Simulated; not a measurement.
# Worked example: self-consistent single point of Sr4Se3S (R-3m, 8 atoms in the cell) in the unnamed code

Level of theory: PBEsol, PAW files made with PBE (plane waves; the unnamed code).

The input file:

Unnamed-code input:
```yaml
# Sr4Se3S
crystal:
  lattice:
    - [2.236384, 1.291177, 14.617520]
    - [-2.236384, 1.291177, 14.617520]
    - [0.000000, -2.582354, 14.617520]
  atoms:
    - { symbol: Sr, position: [0.875707, 0.875707, 0.875707] }
    - { symbol: Sr, position: [0.124293, 0.124293, 0.124293] }
    - { symbol: Sr, position: [0.372893, 0.372893, 0.372893] }
    - { symbol: Sr, position: [0.627107, 0.627107, 0.627107] }
    - { symbol: Se, position: [0.251430, 0.251430, 0.251430] }
    - { symbol: Se, position: [0.748570, 0.748570, 0.748570] }
    - { symbol: Se, position: [0.500000, 0.500000, 0.500000] }
    - { symbol: S, position: [0.000000, 0.000000, 0.000000] }
basis:
  ecutwfc: 420.0
kpoints:
  mp_grid: { grid: [3, 3, 3] }
hamiltonian:
  xc: pbesol
  pseudopotentials: { paw: { folder: ./paw }, kind: paw }
scf:
  occupations: { method: fermi_dirac, width: 0.02 }
output:
  forces: true
  eigenvalues: true
  stress: true
```

Output, abridged:

```
WARN dft: RAYON_NUM_THREADS=1 ignored (pool sized by the plan → 1); use --threads N
basis.fft_grid_basis auto: the FFT boxes are laid along the combinations [[1, 0, -1], [0, 1, -1], [0, 0, 1]] of the cell's own vectors, 4.473, 4.473 and 14.844 …
Pseudopotentials: kind: paw
Pseudopotential: Sr, paw, valence charge 10
Pseudopotential: Se, paw, valence charge 16
Pseudopotential: S, paw, valence charge 6
Crystal: 8 atoms, lattice volume = 253.254 Å³
Basis set: ecut = 420 eV, 4957 PW (Γ), FFT grids on a1−a3, a2−a3, a3, exchange–correlation on 60×60×200 points (8 copies of the dense FFT grid, shifted against one another)
Bands: 57, of which v1, the nominal top of the filled ones, is band 47 counted from 1 (46 counted from 0)
Symmetry: 12 space group operations
Space group: R-3m (ITA 166), of the structure as read, at distance tolerance 6.3e-5 Å
k-points: 6 of 27
PAW frozen core: Sr, regenerated for the run's functional, and the local potential with it
PAW frozen core: Se, regenerated for the run's functional, and the local potential with it
PAW frozen core: S, regenerated for the run's functional, and the local potential with it
Initial density: superposition of atomic densities (chi_scale 0.1, normalization cell, long waves kept (reshape's long-wave potential 0.65 eV rms))
Initial wavefunctions: pseudopotential atomic-orbital guess
Eigensolver: davidson
Functional: x = pbesol(κ = 0.804, μ = 0.12345679012345678), c = pbesol(β = 0.046)
SCF iter   1: F=—  HF=-31146.780411 eV  |F-HF|=—  |Δ(HF+E_count)|=         —  Δρ=4.61e-2  dr2=1.34e1  ethr=3.10e-3  ⟨swp⟩=15.0  Hψ=2032  notcnv=0  defer=1
all-band conjugate gradients solve this SCF's bands
preconditioner: auto → Resta (q_TF=auto, 2.313 Å⁻¹)
SCF iter   2: F=—  HF=-31143.513777 eV  |F-HF|=—  |Δ(HF+E_count)|=    3.27e0  Δρ=2.01e-2  dr2=1.45e0  ethr=3.10e-3  ⟨swp⟩=5.3  Hψ=864  notcnv=0  defer=26
SCF iter   3: F=—  HF=-31142.982757 eV  |F-HF|=—  |Δ(HF+E_count)|=   5.31e-1  Δρ=8.29e-3  dr2=2.29e-1  ethr=1.55e-3  ⟨swp⟩=4.7  Hψ=773  notcnv=0  defer=27
SCF iter   4: F=—  HF=-31142.948500 eV  |F-HF|=—  |Δ(HF+E_count)|=   3.43e-2  Δρ=2.74e-3  dr2=3.03e-2  ethr=2.43e-4  ⟨swp⟩=5.3  Hψ=735  notcnv=0  defer=27
SCF iter   5: F=—  HF=-31142.951373 eV  |F-HF|=—  |Δ(HF+E_count)|=   2.87e-3  Δρ=7.18e-4  dr2=2.20e-3  ethr=3.23e-5  ⟨swp⟩=5.3  Hψ=726  notcnv=0  defer=24
SCF iter   6: F=—  HF=-31142.951885 eV  |F-HF|=—  |Δ(HF+E_count)|=   5.12e-4  Δρ=2.62e-4  dr2=2.16e-4  ethr=2.35e-6  ⟨swp⟩=2.0  Hψ=627  notcnv=0  defer=24
SCF iter   7: F=—  HF=-31142.952059 eV  |F-HF|=—  |Δ(HF+E_count)|=   1.74e-4  Δρ=5.49e-5  dr2=1.02e-5  ethr=2.30e-7  ⟨swp⟩=2.2  Hψ=608  notcnv=0  defer=24
SCF iter   8: F=—  HF=-31142.952129 eV  |F-HF|=—  |Δ(HF+E_count)|=   7.05e-5  Δρ=1.71e-5  dr2=9.84e-7  ethr=1.08e-8  ⟨swp⟩=2.0  Hψ=594  notcnv=0  defer=24
SCF iter   9: F=—  HF=-31142.952130 eV  |F-HF|=—  |Δ(HF+E_count)|=   3.45e-7  Δρ=4.20e-6  dr2=6.88e-8  ethr=1.06e-10  ⟨swp⟩=23.2  Hψ=2510  notcnv=0
SCF iter  10: F=-31142.952130 eV  HF=-31142.952130 eV  |F-HF|=7.34e-9  |Δ(HF+E_count)|=   1.05e-9  Δρ=1.55e-6  dr2=9.47e-9  ethr=7.32e-11  ⟨swp⟩=5.0  Hψ=1415  notcnv=0
SCF 1 converged in 10 iterations: F = -31142.952130 eV  dr2 = 9.47e-9
SCF converged after 10 iterations
Free energy (F): -31142.952130 eV
Harris-Foulkes:  -31142.952130 eV  (|F-HF|=7.34e-9)
Internal energy: -31142.952130 eV  (E = F + TS)
E sigma→0 (E₀):  -31142.952130 eV
Fermi energy:    6.892234 eV
--- Per-component energies (eV) ---
  E_band       = -1608.322592
  E_kinetic    = 1366.548201
  E_local      = -12288.285276  (includes V_loc(G=0)·N_el)
  E_nonlocal   = -87.941667
  E_hartree    = 5564.453603
  E_xc         = -1037.512515
  E_vxc        = -976.082504  (∫ρ·V_xc dr)
  E_paw        = -17412.130768  (= ΣΔE_a)
  E_vpaw       = -751.467108  (= ΣTr[D̂ρ^β])
  E_aug_tail   = -0.001258  (compensation charges beyond the density's cutoff)
  E_ewald      = -7251.707147
  E_core_change = 3.624697  (= ΣΔE_core)
  E_smearing   = -0.000000  (= −TS)
  E_closure    = -0.000000  (closes the sum)
  Σ components = -31142.952130   (vs F -31142.952130, Δ=0.00e0)
--- Forces (eV/Å), atoms counted from 1 ---
  atom   1  Sr     0.00000000     0.00000000     0.00434169
  atom   2  Sr    -0.00000000    -0.00000000    -0.00434169
  atom   3  Sr     0.00000000     0.00000000     0.02709440
  atom   4  Sr    -0.00000000    -0.00000000    -0.02709440
  atom   5  Se    -0.00000000    -0.00000000    -0.00626459
  atom   6  Se     0.00000000     0.00000000     0.00626459
  atom   7  Se     0.00000000     0.00000000    -0.00000000
  atom   8  S     -0.00000000     0.00000000     0.00000000
  max |Σ_I F_I| component: 5.20e-18 eV/Å
--- Stress (GPa, compression-positive) ---
       -3.295115       0.000000      -0.000000
       -0.000000      -3.295115       0.000000
       -0.000000       0.000000      -3.630830
  P = ⅓ Tr σ = -3.4070 GPa (-34.070 kbar)
  The stress holds the Pulay correction. Without it, at fixed plane waves, as pw.x and ABINIT print it: P = -3.4118 GPa
--- Band table (eV; the first three rows and the last of 6) ---
  k-point 0: bands = ["-39.9561", "-39.9561", "-39.9551", "-39.9510", "-39.9510", "-39.9510", "-39.9510", "-39.9501", "-39.9501", "-39.9482", "-39.9482", "-39.9429", "-39.9429", "-39.9429", "-39.9429", "-28.3546", "-28.3477", "-28.3234", "-28.3195", [...]
  k-point 1: bands = ["-39.9561", "-39.9561", "-39.9550", "-39.9510", "-39.9510", "-39.9510", "-39.9510", "-39.9500", "-39.9500", "-39.9482", "-39.9481", "-39.9429", "-39.9429", "-39.9429", "-39.9429", "-28.3485", "-28.3446", "-28.3182", "-28.3159", [...]
  k-point 2: bands = ["-39.9561", "-39.9561", "-39.9550", "-39.9510", "-39.9510", "-39.9510", "-39.9510", "-39.9500", "-39.9500", "-39.9482", "-39.9481", "-39.9429", "-39.9429", "-39.9429", "-39.9429", "-28.3485", "-28.3446", "-28.3182", "-28.3159", [...]
  k-point 5: bands = ["-39.9561", "-39.9561", "-39.9550", "-39.9510", "-39.9510", "-39.9510", "-39.9510", "-39.9500", "-39.9500", "-39.9482", "-39.9481", "-39.9429", "-39.9429", "-39.9429", "-39.9429", "-28.3485", "-28.3446", "-28.3182", "-28.3159", [...]
```

The run converged in 10 iterations.

The starting cell comes from a database of computed structures (which also holds hypothetical and non-ambient phases and stackings), without a prior relaxation at this level. Its lattice was rescaled by a random factor within 2.5 % of one. With a pressure of about -3 GPa the cell is away from its equilibrium volume at this level. The unnamed code's pressure includes its estimate of the finite-basis (Pulay) stress. Another mesh or the band path of this cell gives a smaller gap than the 3×3×3 mesh used here, so a gap taken from this run's k-points is not converged in the mesh.
